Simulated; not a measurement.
The starting structures come from a database of crystals and need not be the phases stable at ambient conditions.

Crystal: ZnS (P3m1, not sure to be the ambient phase, 28 atoms a cell, 19.6 Å³ an atom); both levels run on this one cell.

Complex bands along the normal of (001) by the program (plane waves, PAW, no spin-orbit coupling). r2SCAN gives a gap of 2.73 eV and a slowest mid-gap decay of 0.174 1/Å.

Q: What does PBE give on the same cell, and what does that do to the current through 2 nm?

A: Gap 2.17 eV, κ = 0.1485 1/Å. The mid-gap transmission through 2 nm changes by exp(2 × 20 × (0.1741 − 0.1485)) = a factor of 2.8 against r2SCAN.

The program is a first-principles code.
